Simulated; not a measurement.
## Pt: point defects

Start from a 12-atom supercell of Pt in the fcc (Cu type) structure (space group Fm-3m, No. 225; a = 3.970 Å) at its relaxed geometry.

One neutral defect a cell, atoms relaxed at fixed cell.

Computed with PBE (plane waves to 420 eV, PAW, no spin-orbit coupling), earlier PAW set.

```json
[
 {"case": "perfect supercell", "pressure": "-0.1 GPa", "largest displacement of a host atom from its site in the perfect cell": "–"},
 {"case": "H interstitial (started 1.72 Å from the nearest host atom), symmetric start", "pressure": "5.5 GPa", "largest displacement of a host atom from its site in the perfect cell": "0.12 Å"},
 {"case": "Sn on a Pt site", "pressure": "[?]", "largest displacement of a host atom from its site in the perfect cell": "[?]"},
 {"case": "Pt interstitial (started 1.72 Å from the nearest host atom), symmetric start", "pressure": "53.4 GPa", "largest displacement of a host atom from its site in the perfect cell": "1.09 Å"},
 {"case": "Pt vacancy", "pressure": "-7.5 GPa", "largest displacement of a host atom from its site in the perfect cell": "0.07 Å"},
 {"case": "Pt interstitial (started 1.99 Å from the nearest host atom), symmetric start", "pressure": "54.6 GPa", "largest displacement of a host atom from its site in the perfect cell": "0.34 Å"}
]
```

**Question.** Complete the table.

**Answer.** 
- Sn on a Pt site, pressure: 5.4 GPa
- Sn on a Pt site, largest displacement of a host atom from its site in the perfect cell: 0.02 Å

In so small a cell the defect repeats every few ångströms: this is an ordered compound, not a dilute defect. Defects with a symmetric start kept the site's symmetry and may sit on a saddle; the others started slightly shaken. The final runs are not spin-polarised. Pt lies near a magnetic instability that expansion can trigger; it was not tested.

The program is a first-principles code.
